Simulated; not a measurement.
Start of a relaxation of (MgS)7/(MgSe)7 wurtzite (11-20) superlattice on MgS (MgS and MgSe held in this type, which need not be the stable form):

```xyz
56
Lattice="7.0225 0.0000 0.0000 0.0000 6.4928 0.0000 0.0000 0.0000 29.6539" Properties=species:S:1:pos:R:3 pbc="T T T"
Mg     0.0000     0.0000     0.0000
S      0.0000     2.4413     0.0000
Mg     4.6817     3.2464     0.0000
S      4.6817     5.6877     0.0000
Mg     3.5113     0.0000     2.0272
S      3.5113     2.4413     2.0272
Mg     1.1704     3.2464     2.0272
S      1.1704     5.6877     2.0272
Mg     0.0000     0.0000     4.0545
S      0.0000     2.4413     4.0545
Mg     4.6817     3.2464     4.0545
S      4.6817     5.6877     4.0545
Mg     3.5113     0.0000     6.0817
S      3.5113     2.4413     6.0817
Mg     1.1704     3.2464     6.0817
S      1.1704     5.6877     6.0817
Mg     0.0000     0.0000     8.1090
S      0.0000     2.4413     8.1090
Mg     4.6817     3.2464     8.1090
S      4.6817     5.6877     8.1090
Mg     3.5113     0.0000    10.1362
S      3.5113     2.4413    10.1362
Mg     1.1704     3.2464    10.1362
S      1.1704     5.6877    10.1362
Mg     0.0000     0.0000    12.1635
S      0.0000     2.4413    12.1635
Mg     4.6817     3.2464    12.1635
S      4.6817     5.6877    12.1635
Mg     3.5113     0.0000    14.2816
Se     3.5113     2.4413    14.2816
Mg     1.1704     3.2464    14.2816
Se     1.1704     5.6877    14.2816
Mg     0.0000     0.0000    16.4906
Se     0.0000     2.4413    16.4906
Mg     4.6817     3.2464    16.4906
Se     4.6817     5.6877    16.4906
Mg     3.5113     0.0000    18.6997
Se     3.5113     2.4413    18.6997
Mg     1.1704     3.2464    18.6997
Se     1.1704     5.6877    18.6997
Mg     0.0000     0.0000    20.9087
Se     0.0000     2.4413    20.9087
Mg     4.6817     3.2464    20.9087
Se     4.6817     5.6877    20.9087
Mg     3.5113     0.0000    23.1177
Se     3.5113     2.4413    23.1177
Mg     1.1704     3.2464    23.1177
Se     1.1704     5.6877    23.1177
Mg     0.0000     0.0000    25.3268
Se     0.0000     2.4413    25.3268
Mg     4.6817     3.2464    25.3268
Se     4.6817     5.6877    25.3268
Mg     3.5113     0.0000    27.5358
Se     3.5113     2.4413    27.5358
Mg     1.1704     3.2464    27.5358
Se     1.1704     5.6877    27.5358
```

Method: PBE (plane waves to 420 eV, PAW). Spin–orbit coupling is left out. Its k-point mesh 4×4×1, Fermi–Dirac width 0.01 eV.

Held fixed: cell quantities a, b, angles; free forces relaxed under 0.02 eV/Å.

What does it relax into, and how much energy is released?

The energy falls by 1.038 eV, and the end has space group Pmc2_1, which the start had and the run cannot lower.

```xyz
56
Lattice="7.0225 0.0000 0.0000 0.0000 6.4928 0.0000 0.0000 0.0000 29.9829" Properties=species:S:1:pos:R:3 pbc="T T T"
Mg    -0.0474     0.0225     0.0925
S      0.0300     2.4805     0.0649
Mg     4.7291     3.2688     0.0925
S      4.6517     5.7269     0.0649
Mg     3.4919     0.0173     2.0905
S      3.5268     2.4874     2.0965
Mg     1.1897     3.2637     2.0905
S      1.1549     5.7338     2.0965
Mg    -0.0082     0.0165     4.1249
S      0.0088     2.4898     4.1173
Mg     4.6899     3.2629     4.1249
S      4.6729     5.7361     4.1173
Mg     3.5071     0.0142     6.1492
S      3.5165     2.4878     6.1492
Mg     1.1746     3.2605     6.1492
S      1.1652     5.7342     6.1492
Mg    -0.0082     0.0165     8.1734
S      0.0088     2.4898     8.1811
Mg     4.6899     3.2629     8.1734
S      4.6729     5.7361     8.1811
Mg     3.4919     0.0173    10.2079
S      3.5268     2.4874    10.2019
Mg     1.1897     3.2637    10.2079
S      1.1549     5.7338    10.2019
Mg    -0.0474     0.0225    12.2059
S      0.0300     2.4805    12.2335
Mg     4.7291     3.2688    12.2059
S      4.6517     5.7269    12.2335
Mg     3.5520    -0.1010    14.3409
Se     3.6055     2.4730    14.3785
Mg     1.1297     3.1454    14.3409
Se     1.0762     5.7194    14.3785
Mg     0.0048    -0.0918    16.6284
Se     0.1200     2.4725    16.6210
Mg     4.6769     3.1546    16.6284
Se     4.5617     5.7189    16.6210
Mg     3.5042    -0.0913    18.8784
Se     3.6406     2.4703    18.8871
Mg     1.1774     3.1551    18.8784
Se     1.0411     5.7167    18.8871
Mg    -0.0129    -0.0879    21.1406
Se     0.1344     2.4725    21.1406
Mg     4.6946     3.1585    21.1406
Se     4.5473     5.7189    21.1406
Mg     3.5042    -0.0913    23.4029
Se     3.6406     2.4703    23.3941
Mg     1.1774     3.1551    23.4029
Se     1.0411     5.7167    23.3941
Mg     0.0048    -0.0918    25.6528
Se     0.1200     2.4725    25.6603
Mg     4.6769     3.1546    25.6528
Se     4.5617     5.7189    25.6603
Mg     3.5520    -0.1010    27.9403
Se     3.6055     2.4730    27.9027
Mg     1.1297     3.1454    27.9403
Se     1.0762     5.7194    27.9027
```
